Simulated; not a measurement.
The structure below was relaxed with PBE-D3(BJ)/PAW, no SOC.

```
CELL_PARAMETERS angstrom
      3.77214     0.00000     0.00000
     -1.88607     3.26677     0.00000
      0.00000     0.00000    15.87125
ATOMIC_POSITIONS crystal
  Se 0.66667 0.33333 0.34897
  Ga 0.33333 0.66667 0.42303
  Ga 0.33333 0.66667 0.57697
  Se 0.66667 0.33333 0.65103
  Se 0.00000 0.00000 0.84890
  Ga 0.66667 0.33333 0.92304
  Ga 0.66667 0.33333 0.07696
  Se 0.00000 0.00000 0.15110
```

Find the space group and the Wyckoff positions.

Space group P-6m2 (No. 187); a = b = 3.772 Å, c = 15.871 Å, α = β = 90.00°, γ = 120.00°

```
atom  site  symmetry       x       y       z
----  ----  --------  ------  ------  ------
Se      2i       3m.  0.6667  0.3333  0.3490
Ga      2h       3m.  0.3333  0.6667  0.4230
Se      2g       3m.  0.0000  0.0000  0.1511
Ga      2i       3m.  0.6667  0.3333  0.0770
```

Describe the coordination.

The crystal has 8 atoms in its conventional cell. Conventional cell: a = b = 3.772 Å, c = 15.871 Å, α = β = 90.00°, γ = 120.00°. Se1 is coordinated by 3 Ga at 2.475 Å (trigonal pyramidal). Ga1 is surrounded by 3 Se at 2.475 Å and 1 Ga at 2.443 Å (distorted tetrahedral, with a covalent Ga–Ga bond). Se2 sees 3 Ga at 2.475 Å (trigonal pyramidal). Ga2 sees 3 Se at 2.475 Å and 1 Ga at 2.443 Å (distorted tetrahedral). (Neighbours: atoms within 1.18 times the shortest distance.)

Relaxations can't break the symmetry they start with, and stability was not tested.
